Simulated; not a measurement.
A structure of (Ta,Al)(N,C) alloy cell AlTaCN (rock salt start) off equilibrium:

```
CELL_PARAMETERS angstrom
      0.01970     4.38792     4.34565
      4.37370     0.01919     4.34620
      4.38605     4.40083     0.00679
ATOMIC_POSITIONS crystal
  Ta 0.00570 0.99548 0.99651
  Al 0.99098 0.00113 0.50009
  Al 0.98905 0.50841 0.98553
  Ta 0.99669 0.50507 0.49493
  Ta 0.50616 0.99642 0.00068
  Al 0.48862 0.97941 0.47692
  Ta 0.49581 0.50784 0.99356
  Al 0.49890 0.48158 0.50414
  N  0.25620 0.24028 0.26629
  N  0.24415 0.27556 0.76119
  C  0.25037 0.75172 0.25413
  C  0.25021 0.75100 0.74913
  N  0.75715 0.25604 0.26770
  C  0.75101 0.25136 0.74961
  C  0.75491 0.74690 0.24729
  N  0.76409 0.75180 0.75230
```

Method: PBE (plane waves to 420 eV, PAW). No spin–orbit coupling; the runs are not spin-polarised. Its k-point mesh 6×6×6, Fermi–Dirac width 0.05 eV.

Question: What forces act on the atoms (eV/Å, in the order given), and what is the pressure?

Answer: 
```csv
atom,Fx,Fy,Fz
Ta1,-0.104,0.354,-0.045
Al2,0.083,0.329,0.168
Al3,0.687,0.646,0.388
Ta4,0.140,-0.232,0.246
Ta5,0.151,0.327,0.172
Al6,0.285,0.658,0.165
Ta7,0.461,-0.086,-0.049
Al8,0.565,0.047,0.721
N9,-0.235,-0.386,-0.131
N10,-0.504,-0.149,-0.369
C11,0.527,0.444,-0.086
C12,-0.549,-0.455,0.024
N13,-0.448,-0.408,-0.277
C14,-0.819,-0.569,-0.079
C15,-0.048,-0.023,-0.730
N16,-0.192,-0.499,-0.118
```

Pressure: -2.07 GPa.
